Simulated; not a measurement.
An input for La 9H (hccchhchc) (a stacking that need not occur in nature):

Input:
```yaml
crystal:
  lattice:
    - [3.735561372, -0.00000003, 0.000000019]
    - [-1.867780662, 3.235091062, -0.000000026]
    - [0.000000137, -0.000000137, 27.450657989]
  atoms:
    - { symbol: La, position: [0.0, 0.0, 0.0] }
    - { symbol: La, position: [0.6666667, 1.3333333, 0.1111111] }
    - { symbol: La, position: [0.3333333, 0.6666667, 0.2222222] }
    - { symbol: La, position: [0.0, 0.0, 0.3333333] }
    - { symbol: La, position: [0.6666667, 1.3333333, 0.4444444] }
    - { symbol: La, position: [0.0, 0.0, 0.5555556] }
    - { symbol: La, position: [0.6666667, 1.3333333, 0.6666667] }
    - { symbol: La, position: [0.3333333, 0.6666667, 0.7777778] }
    - { symbol: La, position: [0.6666667, 1.3333333, 0.8888889] }
basis:
  ecutwfc: 420
  ecutrho_ratio: 4
  xc_grid: 2
kpoints:
  mp_grid: { grid: [21, 21, 3] }
hamiltonian:
  xc: pbe
  dispersion: none
  pseudopotentials: { kind: paw }
scf:
  n_extra_bands: 20
  occupations: { method: fermi_dirac, width: 0.05 }
output:
  forces: true
  stress: true
relax:
  f_tol: 0.01
  max_steps: 60
  cell: { stress_tol: 0.03 }
```

Calculation: PBE (plane waves to 420 eV, PAW). Spin–orbit coupling is left out. Its k-point mesh 21×21×3, Fermi–Dirac width 0.05 eV.

Question: What does the end of the output print (band table and long remarks left out, numbers rounded to eight decimals)?

Answer: 
```
SCF converged after 6 iterations
Free energy (F): -56250.894955 eV
Harris-Foulkes:  -56250.894955 eV  (|F-HF|=1.46e-11)
Internal energy: -56250.765296 eV  (E = F + TS)
E sigma→0 (E₀):  -56250.830126 eV
Entropy (-TS):   -0.129659 eV (-14.407 meV/atom)
Fermi energy:    11.030705 eV
--- Per-component energies (eV) ---
  E_band       = -407.383146
  E_kinetic    = 1736.227162
  E_local      = -3009.116774  (includes V_loc(G=0)·N_el)
  E_nonlocal   = 851.417603
  E_hartree    = 952.894119
  E_xc         = -1253.163939
  E_vxc        = -1327.095692  (∫ρ·V_xc dr)
  E_paw        = -48742.136795  (= ΣΔE_a)
  E_vpaw       = -564.603671  (= ΣTr[D̂ρ^β])
  E_aug_tail   = -0.000001  (compensation charges beyond the density's cutoff)
  E_ewald      = -6786.886671
  E_smearing   = -0.129659  (= −TS)
  E_closure    = 0.000000  (closes the sum)
  Σ components = -56250.894955   (vs F -56250.894955, Δ=0.00e0)
--- Forces (eV/Å), atoms counted from 1 ---
  atom   1  La    0.00000000     0.00000000     0.00211353
  atom   2  La    0.00000000     0.00000000     0.00188984
  atom   3  La     0.00000000    0.00000000    -0.00224010
  atom   4  La    0.00000000     0.00000000     0.00125662
  atom   5  La     0.00000000    0.00000000    -0.00260423
  atom   6  La    0.00000000     0.00000000     0.00109498
  atom   7  La    0.00000000     0.00000000     0.00038333
  atom   8  La    0.00000000     0.00000000     0.00080557
  atom   9  La     0.00000000    0.00000000    -0.00269954
  max |Σ_I F_I| component: 1.09e-8 eV/Å
--- Stress (GPa, compression-positive) ---
       -0.002519       0.000000      0.000000
        0.000000      -0.002519       0.000000
       0.000000       0.000000       0.003073
  P = ⅓ Tr σ = -0.0007 GPa (-0.007 kbar)
--- Relaxed structure (3 steps of the walk, 3 accepted, 1 SCFs on fresh bases) ---
  F+E_penalty+E_count = -56250.89495492 eV   max|allowed force component| = 2.700e-3 eV/Å   (the final SCF, on the basis selected at the relaxed cell)
  cell:  # Å, volume = 334.1807 Å³
    - [3.76069454, -2.90505547e-8, 0.0]
    - [-1.88034724, 3.25685702, 0.0]
    - [-1.30252138e-9, 1.49446661e-9, 27.28441467]
  atoms:
    - { symbol: La, position: [0.0, 0.0, -0.00099203] }
    - { symbol: La, position: [0.66666667, 1.33333333, 0.11080447] }
    - { symbol: La, position: [0.33333333, 0.66666667, 0.22195462] }
    - { symbol: La, position: [0.0, 0.0, 0.33321306] }
    - { symbol: La, position: [0.66666667, 1.33333333, 0.44420731] }
    - { symbol: La, position: [0.0, 0.0, 0.55708554] }
    - { symbol: La, position: [0.66666667, 1.33333333, 0.66723553] }
    - { symbol: La, position: [0.33333333, 0.66666667, 0.77789461] }
    - { symbol: La, position: [0.66666667, 1.33333333, 0.88859688] }
```

Cost: very roughly 16 core-minutes.
